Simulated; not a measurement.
## VN under a change: uniaxial stress, 1 GPa compression along x

Take VN in the rock salt structure (space group Fm-3m, No. 225; a = 4.116 Å; ferromagnetic; relaxed with 0.1 eV smearing) as the base. Axes: x, y, z lie along the cube axes.

It is then changed as follows: uniaxial stress, 1 GPa compression along x; all other stress components relax to zero.

Computed with r2SCAN, without spin-orbit coupling. Settings: 24×24×24 k-points, 0.1 eV Fermi–Dirac smearing.

| quantity | base | changed | shift |
|---|---|---|---|
| volume per atom | 8.72 Å³ | 8.70 Å³ | -0.02 Å³ |
| space group | Fm-3m (No. 225) | I4/mmm (No. 139) | – |
| shortest interatomic distance | 2.058 Å | 2.054 Å | -0.0046 Å |
| energy relative to the base (free energy F) | 0 meV/atom | +0.1 meV/atom | +0.1 meV/atom |
| band gap | zero | zero | – |
| magnetic state | ferromagnetic | ferromagnetic | – |
| largest site moment | 0.65 μB | 0.62 μB | -0.025 μB |
| strain response (xx, yy, zz) | – | (−0.22, +0.02, +0.02) % | – |

Final structure:

```yaml
crystal:
  lattice:
    - [0.00000, 2.05863, 2.05863]
    - [2.05355, 0.00000, 2.05863]
    - [2.05355, 2.05863, 0.00000]
  atoms:
    - { symbol: N, position: [0.00000, 0.00000, 0.00000] }
    - { symbol: V, position: [0.50000, 0.50000, 0.50000] }
```

The magnetic state is the one reached from the starting moments; the real material's order can differ, and small cells can't hold many antiferromagnetic ones. Beyond what the load breaks, stability against distortions was not tested. Seeded moments were not kept for the base.
